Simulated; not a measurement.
## Worked sum: formation energy of MgTi3N3O (P4/mmm) from the elements

Subject: the formation energy of MgTi3N3O (P4/mmm) from the elements. Reaction: Mg (hcp) + 3 Ti (hcp) + 1/2 O2 (gas) + 3/2 N2 (gas) → MgTi3N3O (P4/mmm). Negative: the products are lower in energy. The value is per atom of the solid.

MgTi3N3O (P4/mmm), 8 atoms in the cell; this is a structure built by hand that this text hasn't matched to a measured one; metallic (partly filled levels) with PBE; spin state with PBE: run without spin. Conventional cell: a = b = 2.9909 Å, c = 8.6540 Å, α = β = γ = 90.00°.

Method: PAW, neutral cells at 0 K with nuclei at rest, on structures from PBE. The program runs with its default PAW set. Other levels take these structures. The lattices are those relaxed with PBE, so at other levels the solids can be strained, which adds to the spread. A dispersion term (D3(BJ), or D4 for r2SCAN) was computed beside these levels and is taken off wherever the name lacks it.

Total energies of the cells in eV, at zero smearing width. They compare only within one column; the weights balance every element.

```
cell               atoms  weight        r2SCAN    PBE+D3(BJ)
-----------------  -----  ------  ------------  ------------
MgTi3N3O (P4/mmm)      8      +2  -11177.11626  -11158.32178
Mg (hcp)               2      −1   -3852.81142   -3848.17274
Ti (hcp)               2      −3   -5008.73695   -5000.53140
O2 (gas)               2      −1   -1131.96020   -1129.94420
N2 (gas)               2      −3    -769.61785    -768.03814
```

r2SCAN: 2 × (-11177.11626) − (-3852.81142) − 3 × (-5008.73695) − (-1131.96020) − 3 × (-769.61785) = -34.397 eV; dividing by 16 atoms gives -2.15 eV/atom.

PBE+D3(BJ): 2 × (-11158.32178) − (-3848.17274) − 3 × (-5000.53140) − (-1129.94420) − 3 × (-768.03814) = -32.818 eV; dividing by 16 atoms gives -2.05 eV/atom.

What follows from the r2SCAN value: A formula unit of MgTi3N3O has 8 atoms, so it forms with -2.1498 × 8 = -17.198 eV, or -1659.3 kJ/mol at 96.485 kJ/mol per eV.
